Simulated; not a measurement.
cubic perovskite CsSnBr3, (001) cell (CsSnBr3 held in this type, which need not be the stable form; untilted and non-polar, as the cell's symmetry holds it, where a distortion can lie lower), on its own PBE lattice.

```
CELL_PARAMETERS angstrom
      5.89000     0.00000     0.00000
      0.00000     5.89000     0.00000
      0.00000     0.00000     5.89000
ATOMIC_POSITIONS crystal
  Cs 0.00000 0.00000 0.00000
  Br 0.50000 0.50000 0.00000
  Sn 0.50000 0.50000 0.50000
  Br 0.50000 0.00000 0.50000
  Br 0.00000 0.50000 0.50000
```

Methods: PBE (plane waves to 420 eV, PAW); PBE with spin-orbit coupling (plane waves to 420 eV, PAW); HSE06 (plane waves to 420 eV, PAW). Geometries and values that name no level are of the first. Values not marked SOC have no spin–orbit coupling. Its k-point mesh 5×5×5, Fermi–Dirac width 0.01 eV. HSE06 ran on meshes of its own (4×4×4); its edges and gaps are taken over the mesh and over extra points off it, mostly where PBE has its edges.

All levels ran on one geometry.

```tsv
level	mesh	gap (eV)	valence edge over the mean potential (eV)	conduction edge (eV)
PBE	5×5×5	0.64	1.37	2.01
HSE06	4×4×4	?	?	?
PBE+SOC	5×5×5	0.28	1.40	1.68
```

Complete the blanks.


- HSE06, gap (eV): 1.09
- HSE06, valence edge over the mean potential (eV): 1.09
- HSE06, conduction edge (eV): 2.19
